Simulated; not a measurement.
**Si on the 1x1 (110) surface of 3C silicon carbide (cut with top plane C + Si), one in a 2x2 cell, started at the site 'top C'**

Host crystal: 3C silicon carbide, with a band gap (PBE, scalar-relativistic without spin-orbit coupling).

The numbers are results of PBE (plane waves to 420 eV, PAW), not measurements.

Model: 49-atom slab, 7.7 Å thick at the start under the adsorbate (thin: gaps and levels are the slab's own), 3x3x1 mesh, Fermi-Dirac 0.01 eV, dipole correction, 24 atoms held, the rest relaxed; symmetry of the start imposed; spin-polarised, no spin-orbit, no U, no dispersion correction. The starting moment vanished. At the end it is bonded to C + 2 Si. In PBE this state lies 0.23 eV over the lowest of the starts that converged ('hollow Si').

The adsorption energy against bulk silicon (per atom, not a free atom) comes out as 0.50 eV and the change of the step from the bottom to the top vacuum level, against the clean slab comes out as -0.43 eV. The energy released by relaxation is 1.20 eV and the height of the binding atom over the mean of the host atoms within 0.3 Å of the top one is 1.629 Å. The magnetic moment of the cell is 0.00 μB and the nearest host atoms of the binding atom is C at 1.91 Å, Si at 2.33 Å, Si at 2.33 Å. The largest move of a host atom is 0.20 Å and the note is in the relaxation the adsorbate left its starting site by 1.2 Å. The cost comes out as very roughly 25 core-minutes.

A negative adsorption energy means that the adsorbate is more stable on the surface than in its reference.
